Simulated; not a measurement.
A structure of (AlN)4/(GaN)2 wurtzite (0001) superlattice on GaN off equilibrium:

```xyz
12
Lattice="3.2181 0.0000 0.0000 -1.6091 2.7870 0.0000 0.0000 0.0000 15.0886" Properties=species:S:1:pos:R:3 pbc="T T T"
Al     0.0000     1.8580     0.0000
N      0.0000     1.8580     1.8508
Al     1.6091     0.9290     2.4612
N      1.6091     0.9290     4.3121
Al     0.0000     1.8580     4.9224
N      0.0000     1.8580     6.7733
Al     1.6091     0.9290     7.3836
N      1.6091     0.9290     9.2345
Ga     0.0000     1.8580     9.8847
N      0.0000     1.8580    11.8563
Ga     1.6091     0.9290    12.5066
N      1.6091     0.9290    14.4782
```

Level of theory: PBE (plane waves to 420 eV, PAW). No spin–orbit coupling. Its k-point mesh 9×9×2, Fermi–Dirac width 0.01 eV.

Q: What forces act on the atoms (eV/Å, in the order given), and what is the pressure?

A: 
```tsv
atom	Fx	Fy	Fz
Al1	0.000	0.000	-1.110
N2	0.000	0.000	0.933
Al3	0.000	0.000	-0.914
N4	0.000	0.000	0.916
Al5	0.000	0.000	-0.917
N6	0.000	0.000	0.918
Al7	0.000	0.000	-1.016
N8	0.000	0.000	0.563
Ga9	0.000	0.000	0.244
N10	0.000	0.000	-0.063
Ga11	0.000	0.000	0.057
N12	0.000	0.000	0.390
```

Pressure: -3.65 GPa.
